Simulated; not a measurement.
Consider a 16-atom cell of Ga(As,N) started in the zinc blende structure, site fractions As 0.625, N 0.375, short-range order -0.07 among the nearest mixed sites of the first mixed sublattice (0 is random, a negative value favours unlike neighbours), space group R3m at the end, an ordered arrangement that its symmetry holds. Its start:

```
CELL_PARAMETERS angstrom
     -0.03733     5.35153     5.35153
      5.31421     0.00000     5.31421
      5.31421     5.31421     0.00000
ATOMIC_POSITIONS crystal
  Ga 0.94025 0.02257 0.02257
  Ga 0.94025 0.02257 0.51461
  Ga 0.94025 0.51461 0.02257
  Ga 0.99324 0.50225 0.50225
  Ga 0.54279 0.98574 0.98574
  Ga 0.54122 0.03531 0.46173
  Ga 0.54122 0.46173 0.03531
  Ga 0.54122 0.46173 0.46173
  As 0.14076 0.11975 0.11975
  As 0.13768 0.10731 0.62751
  As 0.13768 0.62751 0.10731
  As 0.13768 0.62751 0.62751
  N  0.62165 0.13252 0.13252
  N  0.62165 0.13252 0.61330
  N  0.62165 0.61330 0.13252
  As 0.60083 0.63306 0.63306
```

The mixing enthalpy is taken against the end members in the zinc blende type (which need not be the stable form of GaN), relaxed in the same cell and mesh.

Levels used, each named beside its values: PBE (plane waves to 420 eV, PAW); HSE06 (plane waves to 420 eV, PAW). Geometries and values that name no level are of the first. No spin–orbit coupling; PBE gaps are too small against experiment. Its k-point mesh 4×4×4, Fermi–Dirac width 0.01 eV. HSE06 ran on meshes of its own (3×3×3); its edges and gaps are taken over the mesh and over extra points off it, mostly where PBE has its edges.

```csv
end member,weight,volume per atom (Å³),PBE gap (eV)
GaAs,0.625,23.70,0.16
GaN,0.375,11.77,1.54
```

Predict the alloy's volume, bond lengths, mixing enthalpy and gap.


* **volume per atom**: 18.98 Å³
* **As–Ga bonds (within 1.22 times the sum of covalent radii)**: 2.439 Å on average, from 2.341 to 2.526 (20)
* **Ga–N bonds (within 1.22 times the sum of covalent radii)**: 2.046 Å on average, from 1.996 to 2.071 (9; fewer than zinc blende's four per N, as the other Ga–N contacts have stretched past this limit)
* **mixing enthalpy per site of the mixed sublattice**: 589 meV
* **departure of the mean lattice parameter from Vegard's line**: +0.7 %
* **PBE gap over the mesh and listed points off it**: closed or nearly so
* **HSE06 gap (3×3×3 mesh)**: closed
* **gap bowing from this cell (HSE06)**: 7.8 eV, with the band overlap of 0.16 eV counted as a negative gap
